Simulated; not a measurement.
Starting geometry of a relaxation of a model of amorphous Zn24Sb24, as a machine-learned potential (CHGNet) left it. It is a model cell: composition and starting density were chosen by hand, and all elements were melted together.

```
CELL_PARAMETERS angstrom
     10.83255     0.00000     0.00000
      0.00000    10.83255     0.00000
      0.00000     0.00000    10.83255
ATOMIC_POSITIONS crystal
  Zn 0.46011 0.30606 0.96239
  Zn 0.10452 0.82660 0.37709
  Zn 0.39638 0.92226 0.50121
  Zn 0.72191 0.84535 0.60394
  Zn 0.92387 0.47255 0.44305
  Zn 0.73756 0.75714 0.28895
  Zn 0.03281 0.72980 0.74329
  Zn 0.84241 0.57743 0.00840
  Zn 0.40199 0.05551 0.86057
  Zn 0.60706 0.30455 0.16375
  Zn 0.10872 0.00464 0.75179
  Zn 0.76641 0.26769 0.85791
  Zn 0.33340 0.31241 0.16810
  Zn 0.99836 0.48948 0.21412
  Zn 0.59406 0.52497 0.89812
  Zn 0.60453 0.17183 0.50068
  Zn 0.18225 0.40556 0.60813
  Zn 0.98476 0.03609 0.39268
  Zn 0.20566 0.78239 0.07181
  Zn 0.25318 0.26802 0.42485
  Zn 0.39976 0.67027 0.18098
  Zn 0.02201 0.94909 0.01425
  Zn 0.49942 0.53077 0.51576
  Zn 0.64644 0.88645 0.93671
  Sb 0.74156 0.98915 0.40059
  Sb 0.48137 0.33450 0.36987
  Sb 0.80169 0.54959 0.75447
  Sb 0.15715 0.13843 0.22134
  Sb 0.83735 0.33931 0.09104
  Sb 0.55275 0.22601 0.73990
  Sb 0.49997 0.86478 0.72493
  Sb 0.25602 0.81172 0.83323
  Sb 0.41127 0.45821 0.74292
  Sb 0.97391 0.74393 0.16862
  Sb 0.87570 0.92071 0.78532
  Sb 0.34011 0.69665 0.41947
  Sb 0.80251 0.07169 0.01934
  Sb 0.17765 0.14910 0.94734
  Sb 0.94623 0.32332 0.69318
  Sb 0.72818 0.61783 0.49794
  Sb 0.84733 0.23526 0.45955
  Sb 0.34789 0.92995 0.23254
  Sb 0.52782 0.07117 0.08380
  Sb 0.15750 0.40926 0.86072
  Sb 0.21530 0.52023 0.10453
  Sb 0.10000 0.62914 0.52809
  Sb 0.61715 0.68845 0.07925
  Sb 0.19176 0.05399 0.52755
```

These are PBE-D3(BJ), scalar-relativistic without spin-orbit coupling (plane waves to 420 eV, PAW) values and carry that method's errors. Sampling: one k-point at (1/4, 1/4, 1/4); Fermi-Dirac width 0.05 eV; no spin polarisation. The cell may change its volume and shape.

Neighbours within Zn-Zn 3.02 Å, Zn-Sb 3.12 Å, Sb-Sb 3.28 Å count as bonded.

Task: What does the relaxation do?

Result: The energy falls by 198 meV/atom in 68 steps, and the largest force component goes from 1.09 to 0.018 eV/Å. Self-consistency was reached. The volume changes by -16.0 %, to 1068.2 Å³ (the energy change holds a step of up to some meV/atom where a fresh plane-wave basis is taken at the new cell). Stress components of up to 0.0 GPa stay. Mean coordination at one set of cut-offs (metal atoms count anions alone where O, N, F or Cl are present): Zn 4.83 to 6.54, Sb 5.25 to 5.62.

Task: How do the atoms move (Å, apart from the cell's own change and a common shift)?

Result: 
```csv
atom,dx,dy,dz
Zn9,-0.35,1.12,-1.62
Zn21,-0.47,-1.48,1.21
Zn16,-1.20,-1.33,-0.33
Zn23,1.15,-1.34,0.01
Sb31,0.21,-0.91,1.27
Zn2,-1.32,0.35,-0.72
Zn14,1.13,-0.36,0.93
Sb35,-0.67,0.39,-1.27
Zn5,-0.05,1.38,-0.52
Sb29,1.44,-0.08,0.21
Zn10,1.13,0.87,0.05
Zn3,-0.18,-0.35,1.33
Zn24,1.28,-0.33,-0.18
Zn6,0.48,0.28,-1.20
Zn17,-0.97,0.68,-0.59
Sb46,-0.54,1.15,0.29
Sb41,0.20,1.00,-0.63
Zn11,-0.85,0.62,0.51
Sb43,-0.15,-0.48,-1.03
Sb25,-0.15,0.07,-1.09
Zn19,1.06,0.16,-0.15
Zn4,-1.07,-0.04,-0.19
Sb47,-0.26,-0.55,0.88
Zn1,0.45,-0.10,0.93
Sb45,0.89,-0.02,-0.52
Zn7,-0.57,-0.37,0.76
Sb34,0.72,-0.63,-0.22
Sb28,0.12,-0.80,0.48
Zn15,-0.80,-0.38,-0.26
Zn22,0.77,0.32,0.35
Sb38,0.86,0.28,0.03
Sb30,0.70,-0.40,-0.40
Sb33,-0.47,-0.08,-0.72
Sb40,-0.67,0.19,-0.50
Sb26,0.29,-0.64,-0.47
Sb42,0.70,-0.40,0.14
Zn18,-0.53,0.44,0.44
Zn12,-0.57,0.37,0.46
Sb32,-0.79,0.19,-0.06
Zn20,0.19,0.55,0.45
Sb36,-0.17,-0.01,0.70
Zn13,-0.54,-0.35,0.27
Sb48,-0.06,0.32,0.47
Sb44,-0.34,0.41,-0.11
Sb37,0.43,0.23,0.11
Sb27,-0.38,0.12,0.14
Zn8,0.00,0.05,0.22
Sb39,-0.11,-0.09,0.13
```
